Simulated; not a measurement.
Band offset of BeTe/MgSe (110) on MgSe by the potential line-up, from a (110) superlattice of 7 layers of BeTe and 7 of MgSe (both in the zinc blende type), in-plane lattice that of MgSe; the cell holds Be7Te7Mg7Se7 (MgSe held in this type, which need not be the stable form). Offsets are the edge of MgSe less that of BeTe.

Values marked by level come from PBE (plane waves to 420 eV, PAW); HSE06 (plane waves to 420 eV, PAW). Geometries and values that name no level are of the first. Spin–orbit coupling is left out; with elements this heavy it can move edges by tenths of an eV. Its k-point mesh 6×4×1, Fermi–Dirac width 0.01 eV. HSE06 ran on meshes of its own (5×4×5); its edges and gaps are taken over the mesh and over extra points off it, mostly where PBE has its edges.

```json
[
 {"quantity (eV)": "valence edge over the bulk's mean potential (HSE06)", "BeTe": "0.183", "MgSe": "-0.403"},
 {"quantity (eV)": "conduction edge over the same (HSE06)", "BeTe": "2.686", "MgSe": "3.103"}
]
```

In the superlattice the mean electrostatic potential energy in MgSe lies -1.213 eV against that in BeTe (PBE).

Q: Work out the offsets and the type of alignment.

A: Valence: -0.403 − (0.183) + (-1.213) = -1.80 eV. Conduction: 3.103 − (2.686) + (-1.213) = -0.80 eV. The junction is type II (staggered).
